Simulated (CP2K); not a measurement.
Worked example: self-consistent single point of Al2ZnTe4 (P1, 7 atoms in the cell) in CP2K.

Level of theory: PBEsol, GPW, DZVP-MOLOPT-SR-GTH basis, GTH-PBE potentials (GTH_POTENTIALS) (CP2K 2026.2).

The change in words: atoms moved at random. Reference geometry:
```
CELL_PARAMETERS angstrom
      7.43021     0.00000     0.00000
      2.38817     7.03596     0.00000
     -4.90919    -3.51798     4.32801
ATOMIC_POSITIONS crystal
  Al 0.25000 0.75000 0.50000
  Al 0.50000 0.50000 0.00000
  Zn 0.00000 0.00000 0.00000
  Te 0.62731 0.13188 0.02299
  Te 0.86812 0.89111 0.49543
  Te 0.10889 0.60432 0.97701
  Te 0.39568 0.37269 0.50457
```

Reference input (self-consistent single point, DFT PBEsol, GPW, DZVP-MOLOPT-SR-GTH basis, GTH-PBE potentials (GTH_POTENTIALS)): CUTOFF = 600 Ry; REL_CUTOFF = 50 Ry; KPOINTS/SCHEME = MONKHORST-PACK 3 3 3; XC_FUNCTIONAL = PBE:PBESOL; Al/BASIS_SET = DZVP-MOLOPT-SR-GTH; Al/POTENTIAL = GTH-PBE-q3; Zn/BASIS_SET = DZVP-MOLOPT-SR-GTH; Zn/POTENTIAL = GTH-PBE-q12; Te/BASIS_SET = DZVP-MOLOPT-SR-GTH; Te/POTENTIAL = GTH-PBE-q6; METHOD = GPW; EPS_DEFAULT = 1e-10. This run's input differs from it in these lines:

```diff
@@ -68,9 +68,9 @@
     &COORD
-      Al       1.19408650     3.51797725     2.16400700
-      Al       4.90919200     3.51797750     0.00000000
-      Zn       0.00000000     0.00000000     0.00000000
-      Te       4.86313559     0.84702343     0.09950104
-      Te       6.14627862     4.52689802     2.14422798
-      Te      -2.54403329     0.81486864     4.22851296
-      Te       1.35300308     0.84716391     2.18378602
+      Al       1.23929645     3.49006913     2.17304822
+      Al       4.89716771     3.50654407     0.02073119
+      Zn      -0.00356225     0.03370223    -0.00774715
+      Te       4.84713392     0.81628687     0.03861887
+      Te       6.18459464     4.52643365     2.12308130
+      Te      -2.56544739     0.81272267     4.25966600
+      Te       1.32248434     0.88615365     2.21264089
     &END COORD
```

The program printed (abridged):

```
 SCF WAVEFUNCTION OPTIMIZATION

  Step     Update method      Time    Convergence         Total energy    Change
     1 NoMix/Diag. 0.20E+00      -     1.49372853       -97.3893700653 -9.74E+01
     2 Broy./Diag. 0.20E+00      -     0.03573518       -97.6362935868 -2.47E-01
     3 Broy./Diag. 0.20E+00      -     0.10574863       -97.3178220592  3.18E-01
     4 Broy./Diag. 0.20E+00      -     0.03862496       -97.1304948758  1.87E-01
     5 Broy./Diag. 0.20E+00      -     0.00737175       -97.2070598150 -7.66E-02
     6 Broy./Diag. 0.20E+00      -     0.00401483       -97.2254449642 -1.84E-02
   [... 6 lines left out ...]
    13 Broy./Diag. 0.20E+00      -     0.00001767       -97.2030827026  1.55E-04
    14 Broy./Diag. 0.20E+00      -     0.00000304       -97.2030324102  5.03E-05
    15 Broy./Diag. 0.20E+00      -     0.00000269       -97.2029868068  4.56E-05
    16 Broy./Diag. 0.20E+00      -     0.00000057       -97.2029827219  4.08E-06
  *** SCF run converged in    16 steps ***

  Overlap energy of the core charge distribution:               0.00000000154243
  Self energy of the core charge distribution:               -161.58043367181011
  Core Hamiltonian energy:                                     41.87607673583671
  Hartree energy:                                              40.00275804167281
  Exchange-correlation energy:                                -17.50138382909186

  Total energy:                                               -97.20298272185002

                     Mulliken Population Analysis

 #  Atom  Element  Kind  Atomic population                           Net charge
       1     Al       1          3.041122                             -0.041122
       2     Al       1          2.968810                              0.031190
   [... lines left out ...]

 STRESS| Analytical stress tensor [bar]
 STRESS|                        x                   y                   z
 STRESS|      x       -1.45232384001E+04  -9.93943438871E+02   9.54406703090E+02
 STRESS|      y       -9.93943438871E+02  -1.03265815280E+04   2.04038485664E+03
 STRESS|      z        9.54406703090E+02   2.04038485664E+03  -5.31706376893E+03
 STRESS| 1/3 Trace                                            -1.00556278990E+04
```

The run converged in 16 iterations. Against the reference run the free energy goes up by 9.2 meV/atom, the pressure goes from -1.45 to -1.01 GPa, the largest force goes from 0.086 to 0.681 eV/Å and the gap on the mesh goes from 1.516 to 1.493 eV.

The starting cell comes from a database of computed structures (which also holds hypothetical and non-ambient phases and stackings), without a prior relaxation at this level. Its lattice was rescaled by a random factor within 2.5 % of one. For this run, on top of that: atoms moved at random. Spin-orbit coupling is off. Values carry the incompleteness of an atom-centred basis. The potentials were made for another functional than the one used.

Cost on one core of a shared machine: roughly 2 min.
